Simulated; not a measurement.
```
CELL_PARAMETERS angstrom
      7.37385     0.00000     0.00000
      0.00000     6.86427     0.00000
      0.00000     0.00000    16.86449
ATOMIC_POSITIONS crystal
  In 0.98693 0.00758 0.00800
  P  0.00399 0.37856 0.99887
  In 0.67974 0.50758 0.00800
  P  0.66268 0.87856 0.99887
  In 0.50238 0.99693 0.12500
  P  0.49666 0.37380 0.12581
  In 0.16429 0.49693 0.12500
  P  0.17001 0.87380 0.12581
  In 0.00037 0.99782 0.25019
  P  0.99805 0.37429 0.25015
  In 0.66630 0.49782 0.25019
  P  0.66862 0.87429 0.25015
  In 0.50038 0.99782 0.37449
  P  0.49775 0.37412 0.37449
  In 0.16628 0.49782 0.37449
  P  0.16892 0.87412 0.37449
  In 0.00037 0.99782 0.49879
  P  0.99805 0.37429 0.49884
  In 0.66630 0.49782 0.49879
  P  0.66862 0.87429 0.49884
  In 0.50238 0.99693 0.62399
  P  0.49666 0.37380 0.62317
  In 0.16429 0.49693 0.62399
  P  0.17001 0.87380 0.62317
  In 0.98693 0.00758 0.74099
  P  0.00399 0.37856 0.75012
  In 0.67974 0.50758 0.74099
  P  0.66268 0.87856 0.75012
  Mg 0.50443 0.99755 0.87449
  Se 0.50294 0.38055 0.87449
  Mg 0.16223 0.49755 0.87449
  Se 0.16372 0.88055 0.87449
```

These are PBE (plane waves to 420 eV, PAW) values and carry that method's errors. Spin–orbit coupling is left out; PBE gaps are too small against experiment. Its k-point mesh 3×4×2, Fermi–Dirac width 0.01 eV.

This cell holds two materials in layers. Name them, and give its gap.

A (11-20) superlattice of 7 layers of InP and 1 of MgSe (both in the wurtzite type), in-plane lattice that of MgSe; the cell holds In14P14Mg2Se2 (InP and MgSe held in this type, which need not be the stable form).
* **strain of bulk InP held on this lattice, in plane and along the normal**: +1.21 and -0.54 %, then -0.32 %
* **PBE gap of the superlattice over the mesh and listed points off it**: 0.67 eV
